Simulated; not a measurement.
The structure below was relaxed with the program, PBEsol-D3(BJ), PAW, cutoff 420 eV, no SOC.

```xyz
6
Lattice="3.5651 0.0000 0.0000 -1.7826 3.0875 0.0000 0.0000 0.0000 9.9590" Properties=species:S:1:pos:R:3 pbc="T T T"
O      0.0000     2.0583     4.0854
Ce     0.0000     0.0000     4.9795
O      1.7826     1.0292     5.8735
O      1.7826     1.0292     9.0649
Ce     0.0000     0.0000     0.0000
O      0.0000     2.0583     0.8940
```

### Question
Find the space group and the Wyckoff positions.

### Answer
Space group P6₃/mmc (No. 194); a = b = 3.5651 Å, c = 9.9590 Å, α = β = 90.00°, γ = 120.00°

| atom | site | symmetry | x | y | z |
|---|---|---|---|---|---|
| O | 4f | 3m. | 0.3333 | 0.6667 | 0.0898 |
| Ce | 2a | -3m. | 0.0000 | 0.0000 | 0.0000 |

Stability against distortions was not tested. The final runs are not spin-polarised. The cell was made from CeO₂ in the CdI2 type structure (space group P-3m1, No. 164; a hypothetical phase, not in the database extracts checked) by this change: the layers are restacked (two layers a cell, second turned by 180° and not shifted, start P6_3/mmc; a/√3 is a third of the long diagonal of a hexagonal layer's cell, and shifts in brackets are in units of the in-plane vectors) and relaxed.
